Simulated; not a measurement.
Troubleshooting the program: a failed run on Li₃Au (P1, 4 atoms in the cell). The aim is a self-consistent single point with DFT, r2SCAN, plane waves, default PAW files made with PBE.

Cell that was meant: a = 4.4562 Å, b = 4.4562 Å, c = 4.4562 Å, α = 60.00°, β = 60.00°, γ = 60.00°.

Part of the input:

Input:
```yaml
  xc: r2scan
  pseudopotentials: { kind: paw }
scf:
  occupations: { method: mp, width: 0.1 }
output:
  forces: true
  eigenvalues: true
```

Output, abridged:

```
Error: YAML parse error: error: line 17 column 26: unknown occupation method `mp` (expected fermi_dirac | gaussian | methfessel_paxton | cold | fixed | tetrahedron | tetrahedron_uncorrected | explicit)
  --> <input>:17:26
   |
15 |   pseudopotentials: { kind: paw }
16 | scf:
17 |   occupations: { method: mp, width: 0.1 }
   |                          ^ unknown occupation method `mp` (expected fermi_dirac | gaussian | methfessel_paxton | cold | fixed | tetrahedron | [...]
18 | output:
19 |   forces: true
   |
```

### Question
From the messages shown, name the fault and mend the input.

### Answer
The fault is a value that the program does not know. The key takes a closed list of words, and names differ between codes. To fix it, use one of the words that the key accepts. The program stopped before any SCF iteration.

An input that runs soundly differs in these lines (not the only fix; some lines may just follow from the change or write a value another way):
```diff
-  occupations: { method: mp, width: 0.1 }
+  occupations: { method: gaussian, width: 0.1 }
```

With that input, the run converged in 8 iterations: free energy E − TS (on the zero of these files) -13780.4528 eV; Fermi level (on the code's own zero) 7.00 eV; pressure -0.69 GPa; largest force (vector length) 0.124 eV/Å (DFT, r2SCAN, plane waves, default PAW files made with PBE).

On the sound input: the starting cell comes from a database of published, mostly measured structures (it also holds non-ambient and calculated ones), without a prior relaxation at this level. Its atoms were displaced at random from the sites of space group no. 225. The program's pressure includes its estimate of the finite-basis (Pulay) stress.
